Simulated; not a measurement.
Input and output of a self-consistent single point for CaCu4As2 (R3m, 7 atoms in the cell) (unnamed code).

Level of theory: LDA (PW92), default PAW files made with PBE (plane waves; the unnamed code).

```xyz
7
Lattice="2.0701 1.1952 7.5912 -2.0701 1.1952 7.5912 0.0000 -2.3903 7.5912" Properties=species:S:1:pos:R:3 pbc="T T T"
Ca     0.0000     0.0000     0.0500
Cu     0.0000     0.0000     3.2917
Cu     0.0000     0.0000    19.4820
Cu     0.0000     0.0000    12.7838
Cu     0.0000     0.0000     9.9898
As     0.0000     0.0000     5.7428
As     0.0000     0.0000    17.0308
```

Reference input (self-consistent single point, DFT, LDA (PW92), plane waves, default PAW files made with PBE): basis.ecutwfc = 420 eV; kpoints.mp_grid.grid = 6 6 6; hamiltonian.xc = lda; hamiltonian.pseudopotentials = {kind: paw} (the program's default PAW files); scf.occupations.method = gaussian; scf.occupations.width = 0.1 eV. This run's input differs from it in these lines:

Unnamed-code input:
```diff
@@ -16,3 +16,3 @@
 kpoints:
-  mp_grid: { grid: [6, 6, 6] }
+  mp_grid: { grid: [5, 5, 5] }
 hamiltonian:
@@ -21,3 +21,3 @@
 scf:
-  occupations: { method: gaussian, width: 0.1 }
+  occupations: { method: tetrahedron }
 output:
```

Log, with long lists cut:

```
SCF iter   1: F=—  HF=-37545.232117 eV  |F-HF|=—  |Δ(HF+E_count)|=         —  Δρ=1.05e-2  dr2=1.23e-1  ethr=1.77e-3  ⟨swp⟩=6.1  Hψ=5172  notcnv=0  defer=15
all-band conjugate gradients solve this SCF's bands
preconditioner: auto → Kerker (q_TF=auto, 2.742 Å⁻¹)
SCF iter   2: F=—  HF=-37545.216384 eV  |F-HF|=—  |Δ(HF+E_count)|=   1.57e-2  Δρ=6.00e-3  dr2=8.11e-2  ethr=1.06e-4  ⟨swp⟩=2.0  Hψ=2158  notcnv=0  defer=101
SCF iter   3: F=—  HF=-37545.210640 eV  |F-HF|=—  |Δ(HF+E_count)|=   5.74e-3  Δρ=3.84e-3  dr2=2.77e-2  ethr=6.99e-5  ⟨swp⟩=2.0  Hψ=1823  notcnv=0  defer=101
   [... lines left out ...]
SCF iter  10: F=—  HF=-37545.207371 eV  |F-HF|=—  |Δ(HF+E_count)|=   4.23e-5  Δρ=3.83e-5  dr2=1.48e-6  ethr=1.10e-8  ⟨swp⟩=2.1  Hψ=1799  notcnv=0  defer=101
SCF iter  11: F=-37545.207372 eV  HF=-37545.207372 eV  |F-HF|=4.24e-8  |Δ(HF+E_count)|=   1.20e-6  Δρ=8.23e-6  dr2=6.99e-8  ethr=8.62e-11  ⟨swp⟩=6.7  Hψ=6117  notcnv=0
the band table was not solved further: it holds the bands as the self-consistency loop left them (on a frozen-density pass, as that pass's own solve left …
SCF 1 converged in 11 iterations: F = -37545.207372 eV  dr2 = 6.99e-8
Stability not checked (fill_not_monotonic)
Free energy (F): -37545.207372 eV
Internal energy: -37545.207059 eV  (E = F + TS)
E sigma→0 (E₀):  -37545.207372 eV
Entropy (-TS):   -0.000313 eV (-0.045 meV/atom)
Fermi energy:    13.090300 eV
--- Forces (eV/Å), atoms counted from 1 ---
  atom   1  Ca     0.00000000    -0.00000000    -0.18993849
  atom   2  Cu    -0.00000000     0.00000000     0.14159689
  atom   3  Cu    -0.00000000    -0.00000000    -0.07344018
  atom   4  Cu     0.00000000    -0.00000000    -0.02891380
   [... lines left out ...]
  atom   7  As     0.00000000     0.00000001     0.23521932
--- Stress (GPa, compression-positive) ---
       -7.316571       0.000000       0.000000
        0.000000      -7.316571       0.000000
        0.000000       0.000000      -6.913325
  P = ⅓ Tr σ = -7.1822 GPa (-71.822 kbar)
  The stress holds the Pulay correction. Without it, at fixed plane waves, as pw.x and ABINIT print it: P = -7.2403 GPa
```

The run converged in 11 iterations. Against the reference run the free energy goes up by 3.2 meV/atom, the pressure goes from -7.48 to -7.18 GPa and the largest force hardly changes (0.239 to 0.235 eV/Å), but other forces do change: that on atom 2 falls from 0.188 to 0.142 eV/Å. Mesh and occupation method change together here, so the shifts can't be put down to either alone. With tetrahedron occupations and partly filled bands, the forces and stress need not agree with the energy; a smearing scheme is the safer choice for them.

The starting cell comes from a database of computed structures (which also holds hypothetical and non-ambient phases and stackings), without a prior relaxation at this level. Its lattice was rescaled by up to half a per cent. One atom was moved a little off its site on purpose. Spin polarisation is off. With a pressure of about -7 GPa the cell is away from its equilibrium volume at this level. The unnamed code's pressure includes its estimate of the finite-basis (Pulay) stress. The run gives no clean gap (levels at the Fermi energy touch, overlap or are partly filled on this mesh), which alone does not show that the compound is a metal.
